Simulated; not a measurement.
The parent structure is InSb in the zinc blende structure (space group F-43m, No. 216).

```xyz
2
Lattice="0.0000 3.2599 3.2599 3.2599 0.0000 3.2599 3.2599 3.2599 0.0000" Properties=species:S:1:pos:R:3 pbc="T T T"
Sb     4.8898     4.8898     4.8898
In     0.0000     0.0000     0.0000
```

Method: PBEsol (PAW, spin-orbit coupling left out), earlier PAW set.

For the base:

The gap character is absent. The lattice parameter a is 6.520 Å and the band gap is zero.

Modification: Al takes the place of In on all its sites; the structure is relaxed again.

Tabulated Pauling electronegativity and covalent radius: In 1.78, 1.42 Å; Al 1.61, 1.21 Å.

**Question.** How does this affect the gap character?

**Answer.** The gap character becomes indirect, Γ → Γ–X (92 % along) (base: absent).

**Question.** How does this affect the hole mass?

**Answer.** The hole mass (degenerate bands, along [100]) comes out as 0.086, 0.35, 0.35 mₑ (at Γ).

**Question.** Estimate the effect on the lattice parameter a.

**Answer.** The lattice parameter a drops by 0.362 Å (6.520 Å → 6.158 Å).

**Question.** Predict the new band gap.

**Answer.** The band gap becomes 1.14 eV (base: zero).

Spin-orbit coupling, missing from the scalar runs, can matter with Sb. Masses are band curvatures over ±0.01 Å⁻¹ around the edge. Whether these cells are dynamically stable was not tested. All final runs are without spin polarisation. The zero or small gap of InSb can change with the level of theory.
